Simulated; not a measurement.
The parent structure is BN in the h-BN type structure (space group P6_3/mmc, No. 194; a = 2.5058 Å, c = 6.6162 Å; layered, stacked along the Cartesian z axis).

(Cell as relaxed with PBE-D3(BJ).)

Levels (PAW, earlier PAW set): PBE-D3(BJ) (420 eV, spin-orbit coupling left out); PBEsol-D3(BJ) (420 eV, no SOC).

Each level relaxes its own structure.

```
base                 PBE-D3(BJ)  PBEsol-D3(BJ)
-------------------  ----------  -------------
volume per atom         8.99 Å³        8.68 Å³
lattice parameter a    250.6 pm       250.0 pm
band gap                4.24 eV        4.08 eV
```

Perturbation: every B is replaced by P, then cell and atoms are relaxed.

```csv
quantity,PBE-D3(BJ),PBEsol-D3(BJ)
shortest interatomic distance,184.3 pm,182.7 pm
c/a ratio,2.065,1.999
```

PBE-D3(BJ)'s shortest interatomic distance lies 1.6 pm above PBEsol-D3(BJ)'s (0.9 %); PBE-D3(BJ)'s c/a ratio lies 0.066 above PBEsol-D3(BJ)'s. Neither level is exact; PBEsol-D3(BJ) is the comparison here, not a measurement.

Stability against distortions was not tested. As relaxed here, PN is a hypothetical phase, not in the database extracts checked. The final runs are not spin-polarised. PN's cell changed shape markedly on relaxing, but at both levels it kept the parent's space group and flat, threefold-coordinated layers. That symmetry fixes the atoms' fractional positions, so the layers could not pucker.
